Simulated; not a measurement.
Start of a relaxation of MoTe2 on WS2 (WS2 trigonal-prismatic (1H); MoTe2 trigonal-prismatic (1H); layers strained to one cell):

```yaml
crystal:
  lattice:
    - [9.47808, 0.00000, 0.00000]
    - [-4.73904, 8.20825, 0.00000]
    - [0.00000, 0.00000, 27.96000]
  atoms:
    - { symbol: S, position: [0.22222, 0.11111, 0.32189] }
    - { symbol: S, position: [0.22222, 0.44444, 0.32189] }
    - { symbol: S, position: [0.22222, 0.77778, 0.32189] }
    - { symbol: S, position: [0.55556, 0.11111, 0.32189] }
    - { symbol: S, position: [0.55556, 0.44444, 0.32189] }
    - { symbol: S, position: [0.55556, 0.77778, 0.32189] }
    - { symbol: S, position: [0.88889, 0.11111, 0.32189] }
    - { symbol: S, position: [0.88889, 0.44444, 0.32189] }
    - { symbol: S, position: [0.88889, 0.77778, 0.32189] }
    - { symbol: W, position: [0.11111, 0.22222, 0.37804] }
    - { symbol: W, position: [0.11111, 0.55556, 0.37804] }
    - { symbol: W, position: [0.11111, 0.88889, 0.37804] }
    - { symbol: W, position: [0.44444, 0.22222, 0.37804] }
    - { symbol: W, position: [0.44444, 0.55556, 0.37804] }
    - { symbol: W, position: [0.44444, 0.88889, 0.37804] }
    - { symbol: W, position: [0.77778, 0.22222, 0.37804] }
    - { symbol: W, position: [0.77778, 0.55556, 0.37804] }
    - { symbol: W, position: [0.77778, 0.88889, 0.37804] }
    - { symbol: S, position: [0.22222, 0.11111, 0.43419] }
    - { symbol: S, position: [0.22222, 0.44444, 0.43419] }
    - { symbol: S, position: [0.22222, 0.77778, 0.43419] }
    - { symbol: S, position: [0.55556, 0.11111, 0.43419] }
    - { symbol: S, position: [0.55556, 0.44444, 0.43419] }
    - { symbol: S, position: [0.55556, 0.77778, 0.43419] }
    - { symbol: S, position: [0.88889, 0.11111, 0.43419] }
    - { symbol: S, position: [0.88889, 0.44444, 0.43419] }
    - { symbol: S, position: [0.88889, 0.77778, 0.43419] }
    - { symbol: Te, position: [0.33333, 0.66667, 0.54864] }
    - { symbol: Te, position: [0.19048, 0.95238, 0.54864] }
    - { symbol: Te, position: [0.47619, 0.38095, 0.54864] }
    - { symbol: Te, position: [0.76191, 0.80952, 0.54864] }
    - { symbol: Te, position: [0.61905, 0.09524, 0.54864] }
    - { symbol: Te, position: [0.90476, 0.52381, 0.54864] }
    - { symbol: Te, position: [0.04762, 0.23810, 0.54864] }
    - { symbol: Mo, position: [0.38095, 0.90476, 0.61338] }
    - { symbol: Mo, position: [0.23810, 0.19048, 0.61338] }
    - { symbol: Mo, position: [0.52381, 0.61905, 0.61338] }
    - { symbol: Mo, position: [0.80952, 0.04762, 0.61338] }
    - { symbol: Mo, position: [0.66667, 0.33333, 0.61338] }
    - { symbol: Mo, position: [0.95238, 0.76190, 0.61338] }
    - { symbol: Mo, position: [0.09524, 0.47619, 0.61338] }
    - { symbol: Te, position: [0.33333, 0.66667, 0.67811] }
    - { symbol: Te, position: [0.19048, 0.95238, 0.67811] }
    - { symbol: Te, position: [0.47619, 0.38095, 0.67811] }
    - { symbol: Te, position: [0.76191, 0.80952, 0.67811] }
    - { symbol: Te, position: [0.61905, 0.09524, 0.67811] }
    - { symbol: Te, position: [0.90476, 0.52381, 0.67811] }
    - { symbol: Te, position: [0.04762, 0.23810, 0.67811] }
```

All values below come from PBE+D3(BJ) (plane waves to 420 eV, PAW). Scalar-relativistic, without spin–orbit coupling; the runs are not spin-polarised. Its k-point mesh 4×4×1, Fermi–Dirac width 0.01 eV. A dipole correction is on.

Held fixed: the whole cell; free forces relaxed under 0.02 eV/Å.

What does it relax into, and how much energy is released?

The energy falls by 0.166 eV, and the end has space group P3, which the start had and the run cannot lower; the largest move of an atom within the cell is 0.122 Å (Te32).

```yaml
crystal:
  lattice:
    - [9.47808, 0.00000, 0.00000]
    - [-4.73904, 8.20825, 0.00000]
    - [0.00000, 0.00000, 27.96000]
  atoms:
    - { symbol: S, position: [0.22143, 0.11126, 0.31930] }
    - { symbol: S, position: [0.22213, 0.44432, 0.31944] }
    - { symbol: S, position: [0.22219, 0.77787, 0.31944] }
    - { symbol: S, position: [0.55467, 0.11045, 0.31899] }
    - { symbol: S, position: [0.55578, 0.44533, 0.31899] }
    - { symbol: S, position: [0.55568, 0.77781, 0.31944] }
    - { symbol: S, position: [0.88874, 0.11016, 0.31930] }
    - { symbol: S, position: [0.88955, 0.44422, 0.31899] }
    - { symbol: S, position: [0.88984, 0.77857, 0.31930] }
    - { symbol: W, position: [0.11060, 0.22223, 0.37583] }
    - { symbol: W, position: [0.11127, 0.55548, 0.37572] }
    - { symbol: W, position: [0.11162, 0.88940, 0.37583] }
    - { symbol: W, position: [0.44427, 0.22284, 0.37526] }
    - { symbol: W, position: [0.44452, 0.55579, 0.37572] }
    - { symbol: W, position: [0.44421, 0.88873, 0.37572] }
    - { symbol: W, position: [0.77716, 0.22143, 0.37526] }
    - { symbol: W, position: [0.77857, 0.55573, 0.37526] }
    - { symbol: W, position: [0.77777, 0.88838, 0.37583] }
    - { symbol: S, position: [0.22280, 0.11251, 0.43211] }
    - { symbol: S, position: [0.22214, 0.44436, 0.43226] }
    - { symbol: S, position: [0.22222, 0.77786, 0.43226] }
    - { symbol: S, position: [0.55473, 0.11182, 0.43139] }
    - { symbol: S, position: [0.55709, 0.44527, 0.43139] }
    - { symbol: S, position: [0.55564, 0.77778, 0.43226] }
    - { symbol: S, position: [0.88749, 0.11028, 0.43211] }
    - { symbol: S, position: [0.88818, 0.44291, 0.43139] }
    - { symbol: S, position: [0.88972, 0.77720, 0.43211] }
    - { symbol: Te, position: [0.33333, 0.66667, 0.55222] }
    - { symbol: Te, position: [0.18973, 0.95170, 0.55249] }
    - { symbol: Te, position: [0.47435, 0.37904, 0.55296] }
    - { symbol: Te, position: [0.76197, 0.81027, 0.55249] }
    - { symbol: Te, position: [0.62096, 0.09531, 0.55296] }
    - { symbol: Te, position: [0.90469, 0.52565, 0.55296] }
    - { symbol: Te, position: [0.04830, 0.23803, 0.55249] }
    - { symbol: Mo, position: [0.38089, 0.90453, 0.61629] }
    - { symbol: Mo, position: [0.23725, 0.18934, 0.61670] }
    - { symbol: Mo, position: [0.52365, 0.61911, 0.61629] }
    - { symbol: Mo, position: [0.81066, 0.04791, 0.61670] }
    - { symbol: Mo, position: [0.66667, 0.33333, 0.61657] }
    - { symbol: Mo, position: [0.95209, 0.76275, 0.61670] }
    - { symbol: Mo, position: [0.09547, 0.47635, 0.61629] }
    - { symbol: Te, position: [0.33333, 0.66667, 0.68021] }
    - { symbol: Te, position: [0.19072, 0.95192, 0.68055] }
    - { symbol: Te, position: [0.47594, 0.38096, 0.68037] }
    - { symbol: Te, position: [0.76120, 0.80928, 0.68055] }
    - { symbol: Te, position: [0.61904, 0.09498, 0.68037] }
    - { symbol: Te, position: [0.90502, 0.52406, 0.68037] }
    - { symbol: Te, position: [0.04808, 0.23880, 0.68055] }
```
